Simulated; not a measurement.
A periodic model of amorphous Ti16Te32: The frame is taken from the quench, at a set temperature of 300 K (mean kinetic temperature of the stretch 303 K), run with the CHGNet potential and a short-range wall. The volume is set by the preparation, not predicted. It is a model cell: composition and starting density were chosen by hand, and all elements were melted together. Levels lie close to the Fermi energy in this frame, and no moments were tried. The stretch lasted under a few ps.

```yaml
crystal:
  lattice:
    - [11.07909, 0.00000, 0.00000]
    - [0.00000, 11.07909, 0.00000]
    - [0.00000, 0.00000, 11.07909]
  atoms:
    - { symbol: Ti, position: [0.68806, 0.35438, 0.62202] }
    - { symbol: Ti, position: [0.77668, 0.10751, 0.49989] }
    - { symbol: Ti, position: [0.36736, 0.13761, 0.33601] }
    - { symbol: Ti, position: [0.83193, 0.58023, 0.21100] }
    - { symbol: Ti, position: [0.67216, 0.61890, 0.63313] }
    - { symbol: Ti, position: [0.74600, 0.24414, 0.89858] }
    - { symbol: Ti, position: [0.09986, 0.72372, 0.17064] }
    - { symbol: Ti, position: [0.86613, 0.82745, 0.06285] }
    - { symbol: Ti, position: [0.00167, 0.94139, 0.29680] }
    - { symbol: Ti, position: [0.25375, 0.82096, 0.80789] }
    - { symbol: Ti, position: [0.51255, 0.28402, 0.14381] }
    - { symbol: Ti, position: [0.75043, 0.75121, 0.84543] }
    - { symbol: Ti, position: [0.27480, 0.99983, 0.53675] }
    - { symbol: Ti, position: [0.87458, 0.11828, 0.11437] }
    - { symbol: Ti, position: [0.24554, 0.49563, 0.08416] }
    - { symbol: Ti, position: [0.31871, 0.31285, 0.72765] }
    - { symbol: Te, position: [0.26850, 0.74653, 0.56925] }
    - { symbol: Te, position: [0.88397, 0.22416, 0.69693] }
    - { symbol: Te, position: [0.99727, 0.83724, 0.82521] }
    - { symbol: Te, position: [0.67344, 0.64860, 0.38394] }
    - { symbol: Te, position: [0.99698, 0.27244, 0.92169] }
    - { symbol: Te, position: [0.41533, 0.47009, 0.25354] }
    - { symbol: Te, position: [0.30419, 0.72283, 0.03232] }
    - { symbol: Te, position: [0.06346, 0.96629, 0.06401] }
    - { symbol: Te, position: [0.25946, 0.90369, 0.29369] }
    - { symbol: Te, position: [0.88710, 0.50329, 0.59118] }
    - { symbol: Te, position: [0.97514, 0.59358, 0.00042] }
    - { symbol: Te, position: [0.51033, 0.76835, 0.76950] }
    - { symbol: Te, position: [0.75931, 0.85860, 0.61552] }
    - { symbol: Te, position: [0.76194, 0.97518, 0.28955] }
    - { symbol: Te, position: [0.43278, 0.38754, 0.93674] }
    - { symbol: Te, position: [0.96625, 0.69360, 0.38469] }
    - { symbol: Te, position: [0.47764, 0.04474, 0.14371] }
    - { symbol: Te, position: [0.08096, 0.47706, 0.28135] }
    - { symbol: Te, position: [0.46715, 0.46835, 0.61329] }
    - { symbol: Te, position: [0.24908, 0.24093, 0.11815] }
    - { symbol: Te, position: [0.56098, 0.18989, 0.75759] }
    - { symbol: Te, position: [0.72535, 0.99931, 0.94884] }
    - { symbol: Te, position: [0.59916, 0.25028, 0.39492] }
    - { symbol: Te, position: [0.23195, 0.25810, 0.50577] }
    - { symbol: Te, position: [0.70546, 0.48175, 0.84935] }
    - { symbol: Te, position: [0.75595, 0.35358, 0.13150] }
    - { symbol: Te, position: [0.51721, 0.99897, 0.47698] }
    - { symbol: Te, position: [0.65363, 0.69189, 0.07895] }
    - { symbol: Te, position: [0.27049, 0.06404, 0.78238] }
    - { symbol: Te, position: [0.94996, 0.21255, 0.32311] }
    - { symbol: Te, position: [0.01550, 0.00854, 0.53550] }
    - { symbol: Te, position: [0.20587, 0.52266, 0.81342] }
```

These are PBE-D3(BJ), scalar-relativistic without spin-orbit coupling, PAW (unnamed code default set, large-core Te) (plane waves to 420 eV) values and carry that method's errors. Sampling: one k-point at (1/4, 1/4, 1/4); Fermi-Dirac width 0.05 eV; no spin polarisation. One k-point is coarse where levels lie close to the Fermi energy, as here: forces can move by some tenths of an eV/Å on a denser mesh.

Task: What static pressure (without the ions' kinetic part) does the frame have on this sampling and cutoff?

Result: -18.9 kbar

Task: Which atoms bear the largest forces, and how large is the r.m.s. force component?

Result: Te30 (1.54 eV/Å along [-0.40, -0.67, -0.63]), Te22 (1.41 eV/Å along [0.19, 0.54, 0.82]), Te33 (1.36 eV/Å along [0.70, -0.13, -0.70]), Te21 (1.31 eV/Å along [0.15, -0.18, 0.97]), Ti10 (1.26 eV/Å along [-0.03, -0.33, -0.94]), Te32 (1.26 eV/Å along [0.21, 0.96, -0.17]), Te25 (1.23 eV/Å along [-0.64, 0.06, 0.77]), Te37 (1.17 eV/Å along [-0.43, -0.36, -0.83]). The r.m.s. component is 0.48 eV/Å.
